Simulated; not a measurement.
Start from MoS₂ in the 2H-MoS2 type structure (space group P6_3/mmc, No. 194; layered, stacked along the Cartesian z axis).

```cif
data_Mo2S4
_chemical_formula_sum 'Mo2 S4'
_space_group_name_H-M_alt 'P63/mmc'
_space_group_IT_number 194
_space_group_name_Hall '-P 6c 2c'
_cell_length_a 3.14944
_cell_length_b 3.14944
_cell_length_c 12.09150
_cell_angle_alpha 90.000
_cell_angle_beta 90.000
_cell_angle_gamma 120.000
loop_
_atom_site_label
_atom_site_type_symbol
_atom_site_symmetry_multiplicity
_atom_site_Wyckoff_symbol
_atom_site_fract_x
_atom_site_fract_y
_atom_site_fract_z
_atom_site_occupancy
Mo1 Mo 2 c 0.33333 0.66667 0.25000 1
S1 S 4 f 0.66667 0.33333 0.12050 1
```

Level of theory: DFT with PBE-D3(BJ), PAW potentials and a 420 eV plane-wave cutoff, no SOC, earlier PAW set.

Before the change:

- Smallest direct gap = 1.70 eV

Now apply this change: a free-standing slab of 4 layers (12 atoms, 3 a layer) is cut normal to the stacking axis, with 15 Å of vacuum and the in-plane cell relaxed.

Predict the new smallest direct gap.

The smallest direct gap rises by 0.01 eV (1.70 eV → 1.71 eV).

What happens to the excess energy per area of both faces?

The excess energy per area of both faces (slab less bulk energy over the cell's area: twice a surface energy) comes out as 0.56 J/m².

Slab and bulk use different k-meshes, which limits the precision of the excess energy. Whether these cells are dynamically stable was not tested.
